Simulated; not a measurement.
**A computed series for PbTiO3: pressure series**

Start from PbTiO3 in the cubic perovskite structure (space group Pm-3m, No. 221; a = 3.920 Å).

Cell and atoms are relaxed at each pressure.

All numbers come from PBEsol (PAW; 420 eV plane waves; spin-orbit coupling left out), earlier PAW set.

```csv
change,band gap,hole mass,shortest interatomic distance
base,1.58 eV,"0.22 mₑ along k, 0.74 mₑ across (at X)",1.960 Å
pressure −2 GPa,1.59 eV,"0.22 mₑ along k, 0.74 mₑ across (at X)",(withheld)
pressure −1 GPa,1.59 eV,"0.22 mₑ along k, 0.75 mₑ across (at X)",(withheld)
pressure 0.9 GPa,1.57 eV,"0.22 mₑ along k, 0.74 mₑ across (at X)",(withheld)
pressure 2.1 GPa,1.56 eV,"0.21 mₑ along k, 0.74 mₑ across (at X)",1.953 Å
pressure 4.5 GPa,1.54 eV,"0.22 mₑ along k, 0.82 mₑ across (at X)",1.945 Å
pressure 9 GPa,1.51 eV,"0.20 mₑ along k, 0.73 mₑ across (at X)",1.932 Å
pressure 15 GPa,1.46 eV,"0.20 mₑ along k, 0.72 mₑ across (at X)",1.916 Å
pressure 22.5 GPa,1.39 eV,–,1.898 Å
pressure 30 GPa,1.33 eV,"0.18 mₑ along k, 0.70 mₑ across (at X)",1.883 Å
```

Some entries are withheld; estimate them.


- pressure −2 GPa, shortest interatomic distance: 1.967 Å
- pressure −1 GPa, shortest interatomic distance: 1.963 Å
- pressure 0.9 GPa, shortest interatomic distance: 1.957 Å

Spin-orbit coupling, missing from the scalar runs, can matter with Pb. Load acts through the strain it causes; cell and atoms are relaxed under it. Masses are band curvatures over ±0.01 Å⁻¹ around the edge. Along k means along the line from Γ to the band edge. No phonon test of stability was made. Competing high-pressure phases were not computed. All final runs are without spin polarisation. Many cubic perovskites are stable only at high temperature; tilts and polar distortions were not tested. This is not the structure that PbTiO3 has at room temperature and ambient pressure.
